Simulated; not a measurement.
For ZnS (R3m, No. 160, 15R polytype, 10 atoms in the primitive rhombohedral cell; a and c are those of the hexagonal cell, three times as large; start COD 9013410; the formula has other measured phases), PBE-D3(BJ) (PAW) gives:

```
Item                                   Value
------------------------------  ------------
equilibrium lattice constant a       3.796 Å
lattice parameter c                 46.722 Å
cohesive energy                 3.21 eV/atom
```

### Question
What does HSE06 (plane waves, PAW) give for the same quantities?

### Answer

- lattice constant a: 3.834 Å (grows by 1.0 %)
- lattice parameter c: 47.058 Å (increases by 0.7 %)
- cohesive energy: 2.98 eV/atom (decreases by 0.23 eV/atom)

Changes are worked out from the printed values.

Unless a cell is named, each level is at its own relaxed cell (PBE-D3(BJ) 19.44, HSE06 19.97 Å³/atom).

Caveats: the relaxation could not lower the start's symmetry, so the cell can be a saddle point above a distorted one (PBE-D3(BJ), HSE06). The program's density-functional and Hartree–Fock values are scalar-relativistic unless marked +SOC, with PAW data made under PBE.
